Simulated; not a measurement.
Pressure series in CsGeBr3

The reference is CsGeBr3 in the cubic perovskite structure (space group Pm-3m, No. 221; a = 5.609 Å; a cell from a computed database, its experimental status unchecked).

Cell and atoms are relaxed at each pressure.

Levels (PAW): PBE (420 eV, no spin-orbit coupling); r2SCAN (500 eV, no spin-orbit coupling).

The base cell above is that of PBE; each level relaxes its own structures.

```
case              volume per atom, PBE  volume per atom, r2SCAN
----------------  --------------------  -----------------------
pressure −2 GPa               39.57 Å³                 37.48 Å³
pressure −1 GPa               37.09 Å³                 35.54 Å³
pressure 1.8 GPa              32.98 Å³                 32.09 Å³
pressure 4.2 GPa              30.78 Å³                 30.13 Å³
pressure 9 GPa                27.90 Å³                 27.52 Å³
pressure 18 GPa               24.70 Å³                 24.52 Å³
pressure 30 GPa               22.13 Å³                 22.08 Å³
pressure 45 GPa               20.09 Å³                 20.08 Å³
pressure 60 GPa               18.69 Å³                 18.72 Å³
```

The two levels differ by at most about 2.09 Å³. They put the cases in the same order.

The mesh was chosen for an insulator and is coarse for the gapless case. Load acts through the strain it causes; cell and atoms are relaxed under it. No phonon test of stability was made. Competing high-pressure phases were not computed. All final runs are without spin polarisation. Many cubic perovskites are stable only at high temperature; tilts and polar distortions were not tested.
